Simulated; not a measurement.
Starting geometry of a relaxation of a model of amorphous W$_{20}$Si$_{10}$N$_{20}$, as a machine-learned potential (CHGNet) left it. It is a model cell: composition and starting density were chosen by hand, and all elements were melted together. Formal charges leave 100 electrons over.

```
W2N2Si
1.0
    8.48640     0.00000     0.00000
    0.00000     8.48640     0.00000
    0.00000     0.00000     8.48640
W Si N
20 10 20
Cartesian
  5.37949   6.29340   5.82107
  3.68053   1.23850   2.66857
  5.81848   7.27779   0.03187
  0.84278   4.54508   7.77064
  7.93640   6.37483   2.55282
  6.30714   4.24908   8.06391
  1.24690   1.70211   1.22112
  8.13689   7.21278   5.27446
  3.51277   5.56898   7.83369
  2.53202   7.91024   6.23143
  4.27214   3.32424   6.40208
  3.41429   6.85216   3.68561
  1.27523   8.38417   3.47409
  1.31575   4.75275   4.84289
  0.06933   8.30068   7.85110
  2.67243   7.92171   0.65194
  5.80639   7.88051   2.90713
  7.38233   3.43739   5.52378
  3.60533   3.18587   0.66740
  6.38837   1.38986   0.97217
  8.17948   2.31327   7.70190
  6.12499   1.57965   6.72859
  0.51442   1.17432   5.67289
  7.38637   1.27320   3.79641
  2.27649   1.60624   7.44746
  4.48580   3.66724   3.72303
  8.36047   3.84463   2.01905
  4.99558   5.49899   1.56044
  4.56771   0.45833   4.92748
  2.60036   5.30199   1.76501
  1.55569   6.69539   7.83591
  3.06446   4.76075   3.55606
  8.25788   5.19630   6.18576
  5.16109   2.37329   8.08285
  3.95812   2.23353   4.64968
  4.65529   0.11239   1.19500
  1.55416   6.73957   2.14600
  2.48876   4.33041   6.43193
  5.53303   4.35294   4.96358
  6.91702   7.38791   6.85465
  1.66127   6.72715   4.85215
  1.55645   3.84858   1.33054
  4.95026   2.82512   2.24565
  6.63064   6.52489   4.15509
  7.77977   5.01515   0.85432
  8.25183   4.40301   3.63602
  7.78706   2.19048   2.19786
  4.16329   7.47720   7.34972
  7.37852   7.91825   1.19870
  1.83706   1.77747   3.15585
```

Method: PBE, scalar-relativistic without spin-orbit coupling (plane waves to 420 eV, PAW). Sampling: one k-point at (1/4, 1/4, 1/4); Fermi-Dirac width 0.1 eV; no spin polarisation. One k-point is coarse where levels lie close to the Fermi energy, as here: forces can move by some tenths of an eV/Å on a denser mesh. The cell may change its volume and shape.

Neighbours within W-W 3.04 Å, W-Si 2.74 Å, W-N 2.66 Å, Si-Si 2.60 Å, Si-N 2.06 Å, N-N 1.70 Å count as bonded. Two cations that share two anions don't count as bonded, nor two that share one unless they lie closer than W-W 2.95 Å, W-Si 2.66 Å, Si-Si 2.38 Å.

What does the relaxation do?

The energy falls by 137 meV/atom in 26 steps, and the largest force component goes from 2.46 to 0.025 eV/Å. Self-consistency was reached. The volume changes by +1.2 %, to 618.6 Å³ (the energy change holds a step of up to some meV/atom where a fresh plane-wave basis is taken at the new cell). Stress components of up to 0.1 GPa stay. Mean coordination at one set of cut-offs (metal atoms count anions alone where O, N, F or Cl are present): W 3.65 to 3.55, Si 4.90 to 4.40, N 4.35 to 4.30.

How do the atoms move (Å, apart from the cell's own change and a common shift)?


| atom | dx | dy | dz |
|---|---|---|---|
| N34 | 0.33 | 0.93 | 0.26 |
| N48 | 0.06 | -0.40 | -0.73 |
| Si23 | 0.38 | 0.44 | -0.56 |
| N40 | 0.07 | 0.76 | -0.07 |
| W6 | 0.17 | 0.64 | -0.08 |
| W4 | 0.04 | -0.56 | 0.05 |
| W3 | -0.35 | 0.24 | -0.30 |
| W1 | 0.19 | -0.35 | -0.21 |
| W16 | 0.05 | -0.14 | 0.39 |
| W15 | -0.02 | -0.19 | 0.37 |
| W20 | -0.35 | 0.19 | -0.12 |
| Si28 | -0.07 | 0.39 | -0.05 |
| N31 | 0.20 | 0.32 | 0.11 |
| N50 | -0.24 | -0.25 | 0.17 |
| N33 | -0.03 | 0.07 | 0.37 |
| Si22 | -0.03 | -0.37 | -0.07 |
| W8 | 0.08 | -0.21 | 0.29 |
| Si21 | -0.04 | -0.35 | -0.07 |
| Si25 | 0.31 | 0.10 | -0.12 |
| W11 | 0.30 | 0.09 | 0.10 |
| Si29 | -0.15 | 0.21 | 0.19 |
| Si30 | -0.09 | -0.29 | -0.01 |
| W13 | -0.06 | -0.29 | 0.06 |
| N37 | 0.09 | -0.25 | 0.09 |
| N42 | 0.01 | -0.26 | 0.06 |
| N39 | 0.03 | -0.11 | -0.23 |
| Si24 | -0.17 | 0.13 | -0.13 |
| W19 | -0.09 | -0.18 | -0.11 |
| N43 | -0.22 | -0.05 | -0.03 |
| W14 | -0.10 | 0.02 | 0.20 |
| N41 | 0.11 | -0.08 | 0.18 |
| N49 | -0.21 | -0.07 | 0.03 |
| W10 | -0.13 | 0.17 | 0.01 |
| N45 | 0.19 | -0.08 | 0.04 |
| N44 | 0.12 | 0.17 | 0.03 |
| N38 | 0.16 | 0.07 | -0.07 |
| W7 | 0.02 | -0.18 | 0.05 |
| W12 | 0.01 | -0.17 | -0.04 |
| N47 | -0.11 | 0.01 | -0.14 |
| N32 | -0.12 | -0.10 | -0.04 |
| W18 | 0.06 | -0.14 | -0.04 |
| Si27 | -0.02 | -0.14 | 0.05 |
| N36 | -0.07 | 0.13 | 0.01 |
| W17 | -0.03 | 0.11 | -0.08 |
| Si26 | -0.12 | -0.06 | -0.01 |
| W9 | -0.12 | 0.05 | -0.01 |
| W2 | -0.10 | 0.01 | 0.09 |
| N46 | 0.10 | -0.05 | 0.02 |
| N35 | -0.05 | 0.07 | 0.05 |
| W5 | 0.04 | 0.02 | 0.05 |
